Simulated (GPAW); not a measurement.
A zone-centre phonon calculation of RuAl (P1, 2 atoms in the cell) with GPAW.

Computed with PBE, GPAW PAW datasets PBE (gpaw-data 1.0.1) (plane waves; GPAW).

```xyz
2
Lattice="2.9900 0.0000 0.0000 0.0000 2.9900 0.0000 0.0000 0.0000 2.9900" Properties=species:S:1:pos:R:3 pbc="T T T"
Al     1.4876     1.4713     1.4788
Ru     0.0074     0.0237     0.0162
```

Reference input (self-consistent single point, DFT PBE, plane waves, GPAW PAW datasets PBE (gpaw-data 1.0.1)): mode = pw; ecut = 600 eV; xc = PBE; kpts = 7 7 7; mesh shift (steps) = 0 0 0; occupations.name = methfessel-paxton; occupations.width = 0.05 eV; occupations.order = 0; nbands = -6; convergence.density = 1e-05 e/electron; symmetry.symmorphic = false; symmetry.tolerance = 0.0005. This run's input differs from it in these lines:

```diff
@@ -2,2 +2,3 @@
 from ase.units import GPa
+from ase.vibrations import Vibrations
 from gpaw import GPAW, PW
@@ -18,3 +19,3 @@
             convergence={'density': 1e-05},
-            symmetry={'symmorphic': False, 'tolerance': 0.0005},
+            symmetry={'point_group': False},
             maxiter=120,
@@ -32 +33,6 @@
 
+vib = Vibrations(atoms, delta=0.02)
+vib.run()
+vib.summary()
+frequencies = vib.get_frequencies()
+
```

Output (repeated stretches shortened):

```
     iter     time        total  log10-change:
                         energy   eigst   dens
iter:   1 --:--:--   -15.229122
iter:   2 --:--:--   -15.032500   -1.12  -1.20
iter:   3 --:--:--   -15.134718   -0.58  -1.23
iter:   4 --:--:--   -14.479055   -1.10  -1.36
iter:   5 --:--:--   -14.463134   -2.04  -1.49
iter:   6 --:--:--   -14.448920   -4.01  -2.03
iter:   7 --:--:--   -14.432858   -2.53  -2.15
iter:   8 --:--:--   -14.431249   -3.87  -2.60
iter:   9 --:--:--   -14.431189c  -6.12  -3.15
iter:  10 --:--:--   -14.431155c  -4.90  -3.29
iter:  11 --:--:--   -14.431146c  -6.40  -3.77
iter:  12 --:--:--   -14.431146c  -7.91c -4.09
iter:  13 --:--:--   -14.431145c  -7.65c -4.12
iter:  14 --:--:--   -14.431145c  -8.10c -4.39
iter:  15 --:--:--   -14.431146c  -7.77c -4.48
iter:  16 --:--:--   -14.431146c  -8.16c -4.68
iter:  17 --:--:--   -14.431146c  -8.63c -4.86
iter:  18 --:--:--   -14.431146c  -9.44c -5.49c
Converged after 18 iterations.

Dipole moment: (-0.146901, -0.473292, -0.323068) |e|*Ang

Energy contributions relative to reference atoms: (reference = -129848.548248)

Kinetic:         +6.015577
Potential:       -5.930370
External:        +0.000000
XC:             -14.290709
Entropy (-ST):   -0.003983
Local:           -0.223653
SIC:             +0.000000
--------------------------
Free energy:    -14.433137
Extrapolated:   -14.431146

Showing only first 2 kpts
 Kpt  Band  Eigenvalues  Occupancy
  0     7     10.71266    0.00007
  0     8     10.71932    0.00003
  0     9     10.72126    0.00002
  0    10     16.61813    0.00000

  1     7     10.27799    2.00000
  1     8     10.28223    2.00000
  1     9     10.76492    0.00000
  1    10     15.09603    0.00000

Fermi level: 10.57196

No gap
   [... lines left out ...]
Free energy:    -14.429191
Fermi level: 10.57152
No gap
Free energy:    -14.433890
Fermi level: 10.57202
No gap
Free energy:    -14.424034
Fermi level: 10.57094
No gap
Free energy:    -14.439081
   [... lines left out ...]

Fermi level: 10.57123

No gap
No difference between direct/indirect transitions

Forces in eV/Ang:
  0 Al    0.11817    0.37840    0.41652
  1 Ru   -0.11819   -0.37844   -0.41581

---------------------
  #    meV     cm^-1
---------------------
  0    1.4i     11.7i
  1    1.2i      9.4i
  2    1.0i      8.4i
  3   39.2     316.2
  4   39.5     318.5
  5   39.7     320.3
---------------------
Zero-point energy: 0.059 eV
```

The first self-consistent cycle, at the starting positions, converged in 18 iterations; each displacement then needed its own. GPAW prints stress with tension positive. 

Summary of the result:
| Item | Result |
|---|---|
| Pressure | 3.83 GPa |
| Largest force (vector length) | 0.471 eV/Å |
| Zone-centre frequencies (cm⁻¹; negative means imaginary) | -12, -9, -8, 316, 319, 320 |

The starting cell has typed, rounded lattice constants, without a prior relaxation at this level. Its atoms were displaced at random from the sites of space group no. 221 (the B2 structure), and the frequencies were taken there, with forces left on the atoms, so they are not those of the relaxed crystal. The three small imaginary values are the acoustic modes, which are zero at the zone centre but for numerical noise; they are no sign of an instability. Spin polarisation is off. With a pressure of about 4 GPa the cell is away from its equilibrium volume at this level.

Cost on one core of a shared machine: roughly 3 min.
